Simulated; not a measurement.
Start from CdSe in the wurtzite structure (space group P6_3mc, No. 186).

```yaml
crystal:
  lattice:
    - [4.30194, 0.00000, 0.00000]
    - [-2.15097, 3.72559, 0.00000]
    - [0.00000, 0.00000, 7.02113]
  atoms:
    - { symbol: Cd, position: [0.66667, 0.33333, 0.00046] }
    - { symbol: Cd, position: [0.33333, 0.66667, 0.50046] }
    - { symbol: Se, position: [0.66667, 0.33333, 0.62474] }
    - { symbol: Se, position: [0.33333, 0.66667, 0.12474] }
```

Cartesian axes are those of the cell as printed.

Level of theory: DFT with PBEsol, PAW potentials and a 420 eV plane-wave cutoff, no spin-orbit coupling.

Before the change:

```
Property                             Result
---------------------  --------------------
Band gap                            0.54 eV
Valence-band top at Γ  0.00, 0.00, -0.05 eV
```

Perturbation: a free-standing slab of 4 layers (16 atoms, 4 a layer) is cut normal to the y axis, with 15 Å of vacuum and the in-plane cell held at bulk.

Question: Predict the new band gap, gap character, valence-band top at Γ, change of the spacing d12 from its bulk value of 1.242 Å and excess energy per area of both faces.

Answer: The band gap grows by 0.47 eV, from 0.54 eV to 1.01 eV; the gap character amounts to direct at Γ; the valence-band top at Γ (three highest levels, from the VBM) becomes 0.00, -0.10, -0.19 eV (base: 0.00, 0.00, -0.05 eV); the change of the spacing d12 from its bulk value of 1.242 Å amounts to -20.4 %; the excess energy per area of both faces (slab less bulk energy over the cell's area: twice a surface energy) amounts to 0.61 J/m².

Slab and bulk use different k-meshes, which limits the precision of the excess energy. No phonon test of stability was made. Labels are those of the standard path for the cell's own space group.
